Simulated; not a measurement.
## What biaxial strain −1.25 %, plane normal [111], relaxed out of plane does to PbTe

The parent structure is PbTe in the rock salt structure (space group Fm-3m, No. 225; a = 6.380 Å). Axes: x, y, z lie along the cube axes.

It is then changed as follows: biaxial strain −1.25 %, plane normal [111], relaxed out of plane (Cartesian); in-plane vectors clamped, the third vector and the atoms free.

The values are results of LDA, PAW, 420 eV (spin-orbit coupling left out), not measurements. Γ-centred 9×9×9 mesh, Fermi–Dirac width 0.05 eV.

| quantity | base | changed | shift |
|---|---|---|---|
| volume per atom | 32.46 Å³ | 32.08 Å³ | -0.372 Å³ |
| space group | Fm-3m (No. 225) | R-3m (No. 166) | – |
| shortest interatomic distance | 3.190 Å | 3.178 Å | -0.012 Å |
| energy relative to the base (free energy F) | 0 meV/atom | +2.1 meV/atom | +2.1 meV/atom |
| pressure (mean of the normal stresses, compression positive) | 0.00 GPa | 0.57 GPa | +0.57 GPa |
| band gap | 0.57 eV | 0.35 eV | -0.22 eV |
| gap character | – | indirect, T → L | – |
| smallest direct gap | 0.57 eV | 0.52 eV | -0.05 eV |
| hole mass | 0.33 mₑ along k, 0.065 mₑ across (at L) | 0.28 mₑ along k, 0.060 mₑ across (at T) | – |
| out-of-plane strain | – | +1.37 % | – |
| ratio −ε⊥/ε∥ | – | 1.10 | – |
| mean in-plane stress (compression positive) | – | +0.9 GPa | – |

Spin-orbit coupling, missing from the scalar runs, can matter with Pb and Te. Masses are band curvatures over ±0.01 Å⁻¹ around the edge. Along k means along the line from Γ to the band edge. No phonon test of stability was made. Labels are those of the standard path for the cell's own space group.
